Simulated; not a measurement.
# TaAgO3: response to strain

The reference is TaAgO₃ (space group R-3c, No. 167, within 0.01 Å after relaxation from an R3c start).

```yaml
crystal:
  lattice:
    - [2.73858, 1.58112, 4.60081]
    - [-2.73858, 1.58112, 4.60081]
    - [0.00000, -3.16223, 4.60081]
  atoms:
    - { symbol: Ta, position: [0.00032, 0.00032, 0.00032] }
    - { symbol: Ta, position: [0.50032, 0.50032, 0.50032] }
    - { symbol: O, position: [0.81830, 0.68262, 0.25054] }
    - { symbol: O, position: [0.25054, 0.81830, 0.68262] }
    - { symbol: O, position: [0.68262, 0.25054, 0.81830] }
    - { symbol: O, position: [0.75054, 0.18262, 0.31830] }
    - { symbol: O, position: [0.18262, 0.31830, 0.75054] }
    - { symbol: O, position: [0.31830, 0.75054, 0.18262] }
    - { symbol: Ag, position: [0.25041, 0.25041, 0.25041] }
    - { symbol: Ag, position: [0.75041, 0.75041, 0.75041] }
```

Cartesian axes are those of the cell as printed.

Strains are applied to the cell and any free atomic positions relax; under biaxial strain the out-of-plane vector relaxes too. The cell at +2.98 % biaxial strain relaxes to the polar space group R3c (No. 161); the others stay in R-3c.

Level of theory: PBEsol, PAW, 420 eV (spin-orbit coupling left out).

Notes on the quantities. energy relative to the base: free energy F; pressure: mean of the normal stresses, compression positive.

```csv
change,band gap,gap character,energy relative to the base,volume per atom,pressure
base,1.77 eV,"indirect, k = (0.125, 0.125, -3/8) in the run's primitive reciprocal basis → F",0 meV/atom,11.95 Å³,0.00 GPa
"biaxial strain −4.36 %, plane normal [001], relaxed out of plane",…,"indirect, k = (0, -1/2, 1/4) in the run's primitive reciprocal basis → F",…,…,…
"biaxial strain +2.98 %, plane normal [001], relaxed out of plane",1.84 eV,"indirect, k = (0, -1/2, 0.125) in the run's primitive reciprocal basis → Γ",+15 meV/atom,12.27 Å³,-4.39 GPa
isotropic strain −1.71 %,1.71 eV,"indirect, k = (0.125, 0.125, -3/8) in the run's primitive reciprocal basis → F",+21 meV/atom,11.35 Å³,11.66 GPa
```

Fill in the withheld entries from the trend.


- biaxial strain −4.36 %, plane normal [001], relaxed out of plane, band gap: 1.48 eV
- biaxial strain −4.36 %, plane normal [001], relaxed out of plane, energy relative to the base: +41 meV/atom
- biaxial strain −4.36 %, plane normal [001], relaxed out of plane, volume per atom: 11.51 Å³
- biaxial strain −4.36 %, plane normal [001], relaxed out of plane, pressure: 8.90 GPa

With Ta present, leaving out spin-orbit coupling can change the band edges. Whether these cells are dynamically stable was not tested. k-point labels follow each cell's own Brillouin zone.
